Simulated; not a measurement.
Input for TaSe2 alone, frozen as in the stack (TaSe2 trigonal-prismatic (1H)):

Input:
```yaml
crystal:
  lattice:
    - [3.437426026, 0.0, 0.0]
    - [-1.718713013, 2.976898262, 0.0]
    - [0.0, 0.0, 27.82]
  atoms:
    - { symbol: Se, position: [0.666666667, 0.333333333, 0.316798482] }
    - { symbol: Ta, position: [0.333333333, 0.666666667, 0.377425093] }
    - { symbol: Se, position: [0.666666667, 0.333333333, 0.437512547] }
  symmetry: { detect: true }
basis:
  ecutwfc: 420
  ecutrho_ratio: 4
  xc_grid: 2
kpoints:
  mp_grid: { grid: [15, 15, 1] }
hamiltonian:
  xc: pbe
  dispersion: d3bj
  pseudopotentials: { kind: paw }
scf:
  n_extra_bands: 15
  occupations: { method: fermi_dirac, width: 0.05 }
output:
  forces: true
  eigenvalues: true
efield:
  axis: 3
  dipole_correction: true
```

All values below come from PBE+D3(BJ) (plane waves to 420 eV, PAW). No spin–orbit coupling; the runs are not spin-polarised. Its k-point mesh 15×15×1, Fermi–Dirac width 0.05 eV. A dipole correction is on.

Q: What does the end of the output print (band table and long remarks left out, numbers rounded to eight decimals)?

A: 
```
SCF converged after 8 iterations
an eigenvalue changed by more than its tolerance at an iteration that met the thresholds in force, so the SCF went on 1 time …
Free energy (F): -20873.804629 eV
Harris-Foulkes:  -20873.804629 eV  (|F-HF|=4.09e-8)
Internal energy: -20873.783149 eV  (E = F + TS)
E sigma→0 (E₀):  -20873.793889 eV
Entropy (-TS):   -0.021480 eV (-7.160 meV/atom)
Fermi energy:    -1.532193 eV
Dipole field:    D = 0.000893 V/Å  (p = 0.001405 e·Å, saw-weighted, corrected)
Work function:   Φ+ = 5.3369 eV   Φ− = 5.3618 eV
Levels:          The Fermi level and band energies are counted from a zero that moves with the ramp; work functions are not
--- Per-component energies (eV) ---
  E_band       = -1440.924778
  E_kinetic    = 603.796109
  E_local      = -60266.600802  (includes V_loc(G=0)·N_el)
  E_nonlocal   = -1177.441454
  E_hartree    = 29737.676149
  E_xc         = -427.558891
  E_vxc        = -401.273902  (∫ρ·V_xc dr)
  E_paw        = -12218.962322  (= ΣΔE_a)
  E_vpaw       = 325.246459  (= ΣTr[D̂ρ^β])
  E_aug_tail   = -0.000995  (compensation charges beyond the density's cutoff)
  E_efield     = 0.000001  (sawtooth field / dipole correction)
  E_vefield    = -0.000086  (∫n·V_field dr)
  E_ewald      = 22876.253619
  E_disp       = -0.944563  (pairwise vdW)
  E_smearing   = -0.021480  (= −TS)
  E_closure    = 0.000000  (closes the sum)
  Σ components = -20873.804629   (vs F -20873.804629, Δ=0.00e0)
--- Forces (eV/Å), atoms counted from 1 ---
  atom   1  Se    0.00000000    0.00000000     0.06027413
  atom   2  Ta    0.00000000    0.00000000    -0.15530006
  atom   3  Se    0.00000000    0.00000000     0.09503206
  max |Σ_I F_I| component: 6.13e-6 eV/Å
```

Cost: about 40 core-seconds (a rough figure).
